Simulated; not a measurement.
Consider this model of molten Si$_{24}$O$_{59}$P$_{4}$Na$_{2}$. The frame is taken from the liquid, at a set temperature of 3500 K (mean kinetic temperature of the stretch 3590 K), run with the CHGNet potential and a short-range wall. O atoms were pushed apart under 1.9 Å during the dynamics, to hinder bonds among them. The volume is set by the preparation, not predicted. It is a model cell: composition and starting density were chosen by hand, and all elements were melted together. Levels lie close to the Fermi energy in this frame, and no moments were tried. The stretch lasted under a few ps.

```
Na2O59P4Si24
1.0
   10.99590     0.00000     0.00000
    0.00000    10.99590     0.00000
    0.00000     0.00000    10.99590
Si O P Na
24 59 4 2
Cartesian
  6.96326   2.38129   0.22466
  4.38146   6.57706   1.48258
  1.96469   7.91293   2.12781
 10.81631   1.05302   3.30494
  5.21008   6.01480   6.47020
  2.50099   4.58282   5.45004
  7.87767   2.27603   3.17737
 10.83942   9.33955   5.42132
 10.28274   8.76090   0.74444
  4.52963   2.31851   1.89068
  6.86266   0.08712   9.03550
 10.80327   2.53518   9.46647
  5.84693   0.05820   3.24417
  0.12188   4.64581   3.67761
  1.99657   2.17959   0.09858
 10.22943   7.64291   3.32283
  4.72771   0.05379   6.96998
  2.17978   3.72747   8.54845
  6.78210   5.18794  10.97742
  8.03092   8.08346   9.73221
  4.23101   6.05217   9.34631
  1.27055  10.33825   1.43348
 10.96215   0.26986   7.68167
  2.35377   1.69910   5.82298
  7.27188   0.78052  10.67890
  3.31373   6.64413   2.60461
  0.95724   0.31113   2.59399
  4.11280   5.15444   5.45043
  0.84906   3.55399   2.62963
  9.93076   3.87250   4.79048
  7.68768   2.21269   1.62385
  7.15554   9.30847   9.17681
  4.86300   3.65402   2.50668
  1.86255   9.23957   5.47683
  6.93876   9.70916   3.39471
  5.84824  10.29950   5.87344
  4.77139   9.65624   3.04304
  8.51357   7.22751   8.20720
  0.44853   2.61274   0.04330
  3.69547   6.47790  10.89907
  4.64325   6.52134   7.97900
  1.34601   1.22853   7.00494
  9.99467   8.07407   4.95219
  6.29992   4.67723   6.44478
  2.18501   7.87843   7.70693
  7.72633   3.85969  10.71136
  0.17399   0.94488   9.30133
  0.90996   7.93862   3.30907
  2.74704   5.13179   9.14622
  7.35387   0.96160   7.72245
  4.00954   1.22378   6.20173
  1.33529  10.01472   7.93346
  7.39534   3.57454   3.93955
  9.68372   1.21483   6.97200
  4.40831   0.71712   2.38112
  5.81462   5.33510   9.67405
  6.37582   7.59999   3.66686
  9.52162   1.93863   2.99521
  8.21760   5.49104   5.66709
  5.70229   5.38475   1.32414
  2.62609   3.02010   4.77250
 10.23026   6.03413   2.98751
  9.11302   2.71493   8.66905
  5.36236   1.99692   0.27827
  9.76778   8.95203   2.45329
  0.33762   3.76068   8.51239
  0.13494  10.16423   0.44364
  8.08562   2.71707   6.25874
  3.29899   2.78224   0.81387
  2.55721   3.38984   6.88739
  1.18323   5.52497   4.86513
  6.92810   1.13970   3.66228
  2.29764   9.25586   1.28080
  5.17168   0.39799   8.46325
  2.30090   2.42254   9.35685
 10.14223   9.88370   6.96921
 10.26487  10.52967   4.45128
  9.15235   8.65909  10.79014
  0.50556   7.52290   1.02926
  3.72162   9.71686   7.18338
  5.51490   8.04572   1.40712
  8.23997   6.37198  10.67686
  2.04316   0.61930   0.68411
  5.98783   8.66786   2.85374
  8.44146   4.15545   5.27855
  2.29555   9.25802   7.05152
  8.48101   1.99383   7.63093
  7.74898   5.39032   2.76635
 10.10746   6.98353   6.95029
```

Level of theory: PBE, scalar-relativistic without spin-orbit coupling (plane waves to 420 eV, PAW). Sampling: the zone centre alone; Fermi-Dirac width 0.1 eV; no spin polarisation. One k-point is coarse where levels lie close to the Fermi energy, as here: forces can move by some tenths of an eV/Å on a denser mesh.

Question: What static pressure (without the ions' kinetic part) does the frame have on this sampling and cutoff?

Answer: -1.15 GPa

Question: Give the forces on the atoms.

Answer: 
| atom | Fx | Fy | Fz |
|---|---|---|---|
| Si1 | -1.68 | -1.63 | -0.65 |
| Si2 | 6.43 | -0.50 | -5.67 |
| Si3 | -1.97 | -3.49 | -1.73 |
| Si4 | -2.09 | -0.72 | 4.73 |
| Si5 | 1.45 | -5.60 | 0.40 |
| Si6 | 2.04 | -2.33 | -0.13 |
| Si7 | 1.55 | -1.94 | -1.74 |
| Si8 | 0.84 | 4.46 | 2.08 |
| Si9 | 5.57 | -0.79 | 4.89 |
| Si10 | -1.94 | -1.35 | -5.23 |
| Si11 | -3.67 | -1.69 | 3.28 |
| Si12 | 1.49 | 0.50 | 0.22 |
| Si13 | -3.77 | -2.42 | 0.87 |
| Si14 | 1.20 | -0.59 | -0.85 |
| Si15 | 2.79 | -3.06 | 0.13 |
| Si16 | 2.80 | 0.92 | 0.61 |
| Si17 | 2.66 | -4.48 | -3.27 |
| Si18 | -2.22 | 2.08 | -2.27 |
| Si19 | 0.62 | 3.65 | -1.97 |
| Si20 | 3.29 | -6.28 | -3.50 |
| Si21 | -1.35 | -4.48 | 6.13 |
| Si22 | 2.81 | 7.80 | -3.61 |
| Si23 | 2.85 | -1.28 | -0.67 |
| Si24 | 3.08 | 2.94 | 2.01 |
| O25 | 1.03 | -1.01 | -5.28 |
| O26 | -4.14 | 2.73 | 0.34 |
| O27 | -0.27 | 0.37 | 3.35 |
| O28 | -2.87 | 1.71 | 0.61 |
| O29 | -2.37 | 2.16 | 2.95 |
| O30 | 0.14 | 0.33 | -0.49 |
| O31 | 0.09 | 1.11 | -0.60 |
| O32 | -1.37 | 4.24 | -0.04 |
| O33 | 1.25 | 0.79 | 3.14 |
| O34 | -3.14 | 0.89 | 0.97 |
| O35 | 3.72 | 4.40 | -2.14 |
| O36 | -1.61 | 2.14 | 1.37 |
| O37 | -0.71 | -0.66 | 0.77 |
| O38 | -1.64 | 2.54 | 4.19 |
| O39 | -2.95 | 1.58 | -0.89 |
| O40 | 1.12 | 1.36 | 0.98 |
| O41 | 1.13 | 2.35 | -6.20 |
| O42 | -1.43 | -0.56 | -1.89 |
| O43 | -0.37 | -2.33 | -1.09 |
| O44 | -3.12 | 3.29 | 1.13 |
| O45 | 0.24 | -0.48 | -1.42 |
| O46 | -1.98 | -2.06 | 1.08 |
| O47 | -2.53 | -1.01 | -2.96 |
| O48 | 1.06 | 0.51 | 2.22 |
| O49 | 1.49 | -0.40 | -0.97 |
| O50 | 0.61 | 0.21 | 1.20 |
| O51 | -4.00 | 2.05 | -1.69 |
| O52 | -1.84 | 3.01 | 1.25 |
| O53 | 2.56 | 2.84 | 3.21 |
| O54 | 0.77 | -0.41 | 1.10 |
| O55 | 2.98 | 2.16 | 1.62 |
| O56 | -2.16 | 0.44 | 0.13 |
| O57 | 1.28 | -7.74 | 3.90 |
| O58 | 0.03 | -0.77 | 1.03 |
| O59 | 1.17 | 4.33 | 0.27 |
| O60 | 1.15 | 1.77 | -1.02 |
| O61 | -1.08 | -0.88 | -1.89 |
| O62 | -0.78 | -1.43 | 1.21 |
| O63 | 1.78 | 3.62 | 6.98 |
| O64 | 1.83 | 2.03 | 1.50 |
| O65 | -0.97 | -1.72 | -2.45 |
| O66 | 1.77 | 0.05 | 0.41 |
| O67 | -5.36 | -2.46 | -1.91 |
| O68 | -0.21 | 2.82 | -0.45 |
| O69 | -2.46 | 0.65 | 0.40 |
| O70 | -0.86 | 3.30 | 2.73 |
| O71 | 0.61 | -2.72 | -0.10 |
| O72 | -0.88 | -0.64 | 1.59 |
| O73 | 5.11 | -4.79 | 1.92 |
| O74 | 3.16 | -0.60 | 2.94 |
| O75 | 1.39 | -2.26 | 3.12 |
| O76 | 1.82 | -0.72 | -1.55 |
| O77 | 1.60 | 2.91 | -1.55 |
| O78 | -3.69 | 0.32 | -3.33 |
| O79 | -0.20 | 1.04 | -0.81 |
| O80 | 1.46 | 1.25 | -0.25 |
| O81 | -0.71 | -0.84 | 0.13 |
| O82 | -4.40 | 0.34 | 0.72 |
| O83 | 0.72 | 1.15 | -2.12 |
| P84 | -4.58 | 1.05 | -2.82 |
| P85 | -0.79 | -6.06 | -0.75 |
| P86 | -1.72 | -4.48 | 1.19 |
| P87 | 1.72 | -3.20 | -9.13 |
| Na88 | -0.67 | 1.15 | -0.17 |
| Na89 | 0.27 | -0.46 | 0.24 |
(forces in eV/Å)
